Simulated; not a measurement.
CaTiO3: pressure series

The reference is CaTiO₃ in the cubic perovskite structure (space group Pm-3m, No. 221; a = 3.882 Å; a model cell).

Cell and atoms are relaxed at each pressure.

The values are results of DFT with PBE, PAW potentials and a 420 eV plane-wave cutoff, no spin-orbit coupling, earlier PAW set, not measurements.

```csv
P (GPa),V (Å³/atom)
-2.00,11.841
-1.00,11.771
3.00,11.513
7.00,11.282
30.00,10.287
50.00,9.686
75.00,9.116
100.00,8.672
```

A third-order Birch–Murnaghan fit to these points gives V₀ = 11.70 Å³/atom, B₀ = 178 GPa and B₀′ = 4.2. At pressure 100 GPa the volume is 74.1 % of V₀.

Between the base and pressure 7 GPa the gap moves from 1.90 eV to 1.96 eV, a mean slope of 9.5 meV/GPa.

Load acts through the strain it causes; cell and atoms are relaxed under it. No phonon test of stability was made. No other phases were tried under pressure. The final runs are not spin-polarised. Many cubic perovskites are stable only at high temperature; tilts and polar distortions were not tested.
